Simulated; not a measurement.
Model: C(111) 1x1 surface, 12 top atoms, 3 bilayers, bottom bilayer H-capped and fixed, every top atom capped by H; cell 7.5 x 8.7 Å; two neighbouring H replaced by OH; about 5 Å thick over the host's atoms, 36 atoms held. Computed with PBE-D3(BJ) (plane waves to 420 eV, PAW). Sampling: 2x1x1 k points. The slab states were run without spin polarisation. Results hold for this slab, coverage and mesh. No zero-point or entropy terms are included. Each state was relaxed from one prepared geometry.

One SiH4 a cell is brought to C(111):H with two OH. Relaxed result near the molecule:

```
atom     x (Å)  y (Å)   z (Å)
------  ------  -----  ------
H(29)   -0.013  4.379   7.816
H(30)    1.256  6.537   7.809
H(45)    2.519  8.702   7.813
H(61)    3.775  6.535   7.813
H(93)   -1.256  6.529   7.814
O(94)    2.584  4.437   8.176
H(95)    2.074  3.660   8.500
Si(a0)   1.819  6.033  10.753
H(a1)    2.495  4.733  11.023
H(a2)    2.696  6.941   9.959
H(a3)    0.529  5.805  10.035
H(a4)    1.508  6.690  12.060
```

Problem. What is the adsorption energy against the free SiH4 and the slab before, and how much of it is dispersion?

Solution. -0.23 eV (negative: bound); the D3 term gives -0.22 eV of it. Its closest contacts to the rest of the cell: H(a2)...H(61) 2.44 Å, H(a3)...H(30) 2.45 Å, H(a2)...H(30) 2.62 Å.
